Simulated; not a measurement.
**NaCl, response to strain**

The parent structure is NaCl in the rock salt structure (space group Fm-3m, No. 225; a = 5.601 Å). Axes: x, y, z lie along the cube axes.

Strains are applied to the cell and any free atomic positions relax; under biaxial strain the out-of-plane vector relaxes too.

Calculations: unnamed code, PBEsol, PAW, cutoff 420 eV, spin-orbit coupling left out.

Notes on the quantities. in-plane stress: mean in-plane stress (compression positive).

```csv
case,in-plane stress,ratio −ε⊥/ε∥
"biaxial strain −3.00 %, plane normal [001], relaxed out of plane",+2.3 GPa,0.45
"biaxial strain −2.50 %, plane normal [001], relaxed out of plane",+1.8 GPa,0.44
"biaxial strain −2.00 %, plane normal [001], relaxed out of plane",+1.4 GPa,0.44
"biaxial strain −1.50 %, plane normal [001], relaxed out of plane",+1.0 GPa,0.44
"biaxial strain −1.00 %, plane normal [001], relaxed out of plane",+0.7 GPa,0.44
"biaxial strain +0.50 %, plane normal [001], relaxed out of plane",-0.3 GPa,–
"biaxial strain +1.00 %, plane normal [001], relaxed out of plane",-0.6 GPa,0.39
"biaxial strain +1.50 %, plane normal [001], relaxed out of plane",-0.8 GPa,0.40
"biaxial strain +3.00 %, plane normal [001], relaxed out of plane",-1.5 GPa,0.39
```

No phonon test of stability was made.
